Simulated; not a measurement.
Density of states of Fe$_{3}$N (P6_322) near the Fermi level, PBEsol, rigid bands.

```
E − E_F (eV) | states/eV/cell
    -1.95 | ################## 10.0
    -1.85 | ################## 9.89
    -1.75 | ################## 10.2
    -1.65 | ###################### 11.9
    -1.55 | ##################### 11.4
    -1.45 | ################### 10.5
    -1.35 | #################### 11.2
    -1.25 | ################### 10.6
    -1.15 | #################### 11.0
    -1.05 | ##################### 11.6
    -0.95 | #################### 11.1
    -0.85 | ############################# 15.9
    -0.75 | ############################## 16.6
    -0.65 | ########### 6.33
    -0.55 | ######### 5.15
    -0.45 | ########### 6.17
    -0.35 | ############## 7.62
    -0.25 | ############## 7.96
    -0.15 | ############ 6.80
    -0.05 | ############ 6.80
     0.05 | ########### 6.36
     0.15 | ############## 7.71
     0.25 | ############## 7.99
     0.35 | ############### 8.37
     0.45 | ############### 8.21
     0.55 | ################ 8.78
     0.65 | ################# 9.60
     0.75 | ############ 6.61
     0.85 | ############# 7.34
     0.95 | ############## 7.81
     1.05 | ################# 9.25
     1.15 | ############## 7.90
     1.25 | ################## 9.83
     1.35 | #################### 11.3
     1.45 | ################# 9.64
     1.55 | ################# 9.45
     1.65 | ############ 6.54
     1.75 | ######### 4.93
     1.85 | ######### 4.88
     1.95 | ####### 3.71
```

With 8 atoms a cell, what bare Sommerfeld coefficient γ = (π²/3) k_B² N(E_F) follows?

N(E_F) ≈ 6.7 states/eV a cell at 300 K, so γ ≈ 1.97 mJ/(mol of atoms·K²), before many-body enhancement (phonons, spin fluctuations, correlation).

How far does the Fermi level move in a rigid band for 0.1 electron a cell added or removed?

15 meV and -15 meV.

A metal at this level (no band gap); rigid bands, thermally averaged at 300 K, both spins. The ferromagnetic order is imposed at its 0 K moment, whatever the Curie temperature. Spin-orbit coupling is left out. Geometry: cell and atoms relaxed with PBEsol.

Computed structure with no diffraction record at hand here (it may be known, metastable or hypothetical): Fe3N (P6_322).
